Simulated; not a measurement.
An input (r2SCAN (PAW; 500 eV plane waves; no spin-orbit coupling)):

Input:
```yaml
crystal:
  lattice:
    - [0, 2.9325984546, 2.8923941756]
    - [2.8923941756, 0, 2.8923941756]
    - [2.8923941756, 2.9325984546, 0]
  atoms:
    - { symbol: Br, position: [0, 0, 0] }
    - { symbol: Ag, position: [0.5, 0.5, 0.5] }
basis: { ecutwfc: 500, ecutrho_ratio: 4, xc_grid: 4, fft_grid_basis: typed }
kpoints: { mp_grid: { grid: [10, 10, 10] } }
hamiltonian:
  xc: r2scan
  dispersion: none
  pseudopotentials: { kind: paw }
scf: { occupations: { method: fermi_dirac, width: 0.05 }, convergence: { dr2_threshold: 0.0000000002 } }
relax: { f_tol: 0.005, max_steps: 50 }
output: { forces: true, stress: true }
checkpoint: { write: state.ck, write_every: 1000 }
```

Q: Which symmetry and how many k-points will the program report, and about how many plane waves at Γ?

A: Space group I4/mmm (ITA 139) with 16 operations, k-points 102 of 1000, and 1243 plane waves at Γ.

Q: And the final pressure?

A: -0.59 GPa (compression positive).

The cells carry an imposed strain or load. No phonon test of stability was made. The cell was made from AgBr in the rock salt structure (space group Fm-3m, No. 225) by this change: uniaxial strain ε_yy = +1.39 %.
